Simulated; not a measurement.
SnO2, response to strain

Base system: SnO2 in the rutile structure (space group P4_2/mnm, No. 136).

```xyz
6
Lattice="4.8276 0.0000 0.0000 0.0000 4.8276 0.0000 0.0000 0.0000 3.2379" Properties=species:S:1:pos:R:3 pbc="T T T"
Sn     0.0000     0.0000     0.0000
Sn     2.4138     2.4138     1.6190
O      1.4801     1.4801     0.0000
O      3.8939     0.9337     1.6190
O      0.9337     3.8939     1.6190
O      3.3474     3.3474     0.0000
```

Cartesian axes are those of the cell as printed.

Strains are applied to the cell and any free atomic positions relax; under biaxial strain the out-of-plane vector relaxes too; under stress the whole cell relaxes.

Calculations: Kohn–Sham DFT with the PBE functional, run with PAW and 420 eV plane waves, no spin-orbit coupling, earlier PAW set.

Notes on the quantities. electron mass: principal values; pressure: mean of the normal stresses, compression positive.

| variant | band gap | space group | electron mass | pressure |
|---|---|---|---|---|
| base | 0.68 eV | P4_2/mnm (No. 136) | 0.16, 0.17, 0.17 mₑ (at Γ) | 0.01 GPa |
| biaxial strain −2.95 %, plane normal [001], relaxed out of plane | 0.94 eV | P4_2/mnm (No. 136) | 0.17, 0.17, 0.17 mₑ (at Γ) | 5.73 GPa |
| biaxial strain −2.02 %, plane normal [001], relaxed out of plane | … | P4_2/mnm (No. 136) | 0.16, 0.17, 0.17 mₑ (at Γ) | … |
| biaxial strain +1.36 %, plane normal [001], relaxed out of plane | 0.59 eV | P4_2/mnm (No. 136) | 0.16, 0.17, 0.17 mₑ (at Γ) | -2.24 GPa |
| isotropic strain +6.00 % | zero | P4_2/mnm (No. 136) | – | -19.4 GPa |
| uniaxial strain ε_yy = +3.37 % | 0.45 eV | Pnnm (No. 58) | 0.15, 0.16, 0.16 mₑ (at Γ) | -4.78 GPa |
| uniaxial stress, 0.5 GPa compression along z | 0.70 eV | P4_2/mnm (No. 136) | 0.16, 0.17, 0.17 mₑ (at Γ) | – |

Q: Some entries are withheld; estimate them.

A: 
- biaxial strain −2.02 %, plane normal [001], relaxed out of plane, band gap: 0.85 eV
- biaxial strain −2.02 %, plane normal [001], relaxed out of plane, pressure: 3.81 GPa

Masses are band curvatures over ±0.01 Å⁻¹ around the edge. Stability under load was not tested beyond the relaxation. All final runs are without spin polarisation. Gaps under 0.05 eV, about the width of the smearing, are given as zero. The zero or small gap of SnO2 under isotropic strain +6.00 % can change with the level of theory.
